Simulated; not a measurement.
Consider Sc in the hcp (Mg type) structure (space group P6_3/mmc, No. 194; a = 3.318 Å, c = 5.186 Å; relaxed with 0.1 eV smearing). Axes: x lies along a and z along c of the hexagonal cell.

All numbers come from an electronic-structure code, PBE, PAW, cutoff 420 eV, without spin-orbit coupling.

For the base:

The shortest interatomic distance comes out as 3.224 Å. The band gap is zero.

One thing is altered: tensor shear ε_xz = +0.57 % (engineering shear γ = 0.0114); the atoms relax in the strained cell.

**Question.** Predict the new stress, energy relative to the base, shortest interatomic distance and band gap.

**Answer.** The stress (xx, yy, zz, yz, xz, xy; compression positive) amounts to (0.0, 0.0, 0.0, 0.0, -0.3, 0.0) GPa; the energy rises by 0.3 meV/atom; the shortest interatomic distance falls by 0.015 Å (3.224 Å → 3.209 Å); the band gap stays zero.

Whether these cells are dynamically stable was not tested. The final runs are not spin-polarised.
